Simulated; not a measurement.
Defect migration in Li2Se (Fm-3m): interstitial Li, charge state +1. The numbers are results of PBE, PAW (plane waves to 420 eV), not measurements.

96-site cell at the relaxed PBE lattice, the Γ point alone, smearing 0.01 eV, spin-restricted, no finite-size correction. No zero-point or tunnelling terms. The charge state is imposed; whether it is stable for some Fermi level was not computed. Sites that were not tried may lie lower.

Barriers: single points on a 2×2×2 k-point mesh shifted by half a step at the bands' geometries.

Relaxed starting cell (atoms counted from 1):

```
CELL_PARAMETERS angstrom
     12.01129     0.00000     0.00000
      0.00000    12.01129     0.00000
      0.00000     0.00000    12.01129
ATOMIC_POSITIONS crystal
  Li 0.13155 0.13178 0.38157
  Li 0.12548 0.12581 0.87447
  Li 0.12576 0.62427 0.37603
  Li 0.12497 0.62443 0.87441
  Li 0.62420 0.12594 0.37587
  Li 0.62408 0.12514 0.87431
  Li 0.62428 0.62437 0.37518
  Li 0.62385 0.62428 0.87412
  Li 0.12544 0.37555 0.37583
  Li 0.12501 0.37569 0.87450
  Li 0.13149 0.86835 0.38177
  Li 0.12567 0.87418 0.87446
  Li 0.62426 0.37564 0.37513
  Li 0.62386 0.37587 0.87415
  Li 0.62410 0.87409 0.37590
  Li 0.62416 0.87490 0.87428
  Se 0.99953 0.99995 0.00781
  Se 0.99992 0.00017 0.49231
  Se 0.99979 0.50007 0.00098
  Se 0.99981 0.49999 0.49915
  Se 0.49977 0.99998 0.00096
  Se 0.49977 0.00005 0.49896
  Se 0.49970 0.49997 0.00016
  Se 0.49979 0.50000 0.49976
  Li 0.12547 0.37556 0.12424
  Li 0.12499 0.37564 0.62563
  Li 0.13136 0.86814 0.11830
  Li 0.12575 0.87427 0.62563
  Li 0.62412 0.37566 0.12493
  Li 0.62394 0.37587 0.62582
  Li 0.62403 0.87404 0.12407
  Li 0.62427 0.87495 0.62554
  Li 0.13130 0.13171 0.11820
  Li 0.12575 0.12601 0.62567
  Li 0.12569 0.62434 0.12420
  Li 0.12496 0.62448 0.62568
  Li 0.62406 0.12593 0.12407
  Li 0.62412 0.12518 0.62556
  Li 0.62415 0.62432 0.12481
  Li 0.62402 0.62428 0.62570
  Se 0.99958 0.24224 0.25000
  Se 0.99985 0.24915 0.75006
  Se 0.99984 0.75761 0.25012
  Se 0.99983 0.75107 0.74999
  Se 0.49980 0.24902 0.25000
  Se 0.49970 0.24983 0.74999
  Se 0.49978 0.75089 0.25000
  Se 0.49978 0.75027 0.74992
  Li 0.37534 0.12575 0.12423
  Li 0.37533 0.12513 0.62556
  Li 0.37533 0.62431 0.12486
  Li 0.37569 0.62420 0.62578
  Li 0.86773 0.13191 0.11825
  Li 0.87407 0.12599 0.62570
  Li 0.87402 0.62445 0.12420
  Li 0.87463 0.62450 0.62568
  Li 0.37532 0.37556 0.12484
  Li 0.37559 0.37577 0.62580
  Li 0.37538 0.87407 0.12417
  Li 0.37540 0.87503 0.62556
  Li 0.87387 0.37575 0.12409
  Li 0.87467 0.37570 0.62569
  Li 0.86791 0.86801 0.11839
  Li 0.87413 0.87440 0.62546
  Se 0.24198 0.99998 0.24992
  Se 0.24881 0.00007 0.75005
  Se 0.24876 0.49990 0.25004
  Se 0.24965 0.50005 0.74998
  Se 0.75744 0.00000 0.24998
  Se 0.75076 0.00010 0.74994
  Se 0.75077 0.50002 0.25000
  Se 0.74992 0.50009 0.75000
  Li 0.37542 0.37559 0.37507
  Li 0.37540 0.37575 0.87425
  Li 0.37532 0.87418 0.37575
  Li 0.37540 0.87486 0.87441
  Li 0.87389 0.37564 0.37596
  Li 0.87468 0.37575 0.87436
  Li 0.86819 0.86833 0.38174
  Li 0.87378 0.87409 0.87427
  Li 0.37535 0.12577 0.37575
  Li 0.37531 0.12517 0.87447
  Li 0.37540 0.62438 0.37507
  Li 0.37560 0.62425 0.87423
  Li 0.86798 0.13171 0.38193
  Li 0.87386 0.12602 0.87433
  Li 0.87399 0.62429 0.37594
  Li 0.87466 0.62446 0.87437
  Se 0.25116 0.25141 0.99863
  Se 0.25126 0.25151 0.50138
  Se 0.25127 0.74854 0.99857
  Se 0.25130 0.74856 0.50149
  Se 0.74821 0.25162 0.99845
  Se 0.74833 0.25153 0.50157
  Se 0.74822 0.74847 0.99848
  Se 0.74840 0.74859 0.50144
  Li 0.99938 0.00026 0.24970
```
Cell charge +1.

End state 1 differs by these moves (Å; atoms that move under 0.08 Å are left out):

| atom | element | Δx | Δy | Δz |
|---|---|---|---|---|
| 1 | Li | -0.07 | -0.09 | -0.07 |
| 2 | Li | 0.07 | -0.09 | -0.07 |
| 10 | Li | 0.07 | 0.07 | -0.07 |
| 11 | Li | -0.08 | 0.07 | -0.07 |
| 17 | Se | 0.00 | 0.09 | -0.09 |
| 18 | Se | 0.00 | 0.01 | 0.10 |
| 19 | Se | 0.00 | -0.09 | -0.01 |
| 25 | Li | 0.07 | 0.08 | 0.09 |
| 27 | Li | -0.07 | 0.08 | 0.09 |
| 33 | Li | 0.01 | -0.16 | 0.17 |
| 41 | Se | 0.00 | 0.09 | -0.09 |
| 42 | Se | 0.00 | 0.01 | 0.09 |
| 43 | Se | 0.00 | -0.09 | -0.01 |
| 53 | Li | 1.59 | 1.40 | -1.41 |
| 61 | Li | -0.07 | 0.07 | 0.09 |
| 63 | Li | 0.07 | 0.08 | 0.09 |
| 65 | Se | 0.11 | -0.02 | 0.02 |
| 69 | Se | -0.11 | -0.02 | 0.02 |
| 78 | Li | -0.08 | 0.07 | -0.07 |
| 79 | Li | 0.08 | 0.07 | -0.07 |
| 85 | Li | 0.07 | -0.09 | -0.07 |
| 86 | Li | -0.07 | -0.09 | -0.07 |
| 89 | Se | -0.11 | -0.02 | 0.02 |
| 93 | Se | 0.11 | -0.02 | 0.02 |
| 97 | Li | -1.58 | 1.42 | -1.41 |

Q: Predict the forward and backward barriers to end state 1 from PBE, PAW.

A: forward 0.44 eV, backward 0.44 eV; at the saddle point atom 53 has neighbours Li at 2.59, Li at 2.60, Li at 2.72, Li at 2.76, Li at 3.10, 2 Li at 3.16; Se at 2.49, Se at 2.54, Se at 2.55 Å. The saddle point's order was not checked, and it lies on a symmetry element of the cell, where a band can be held.
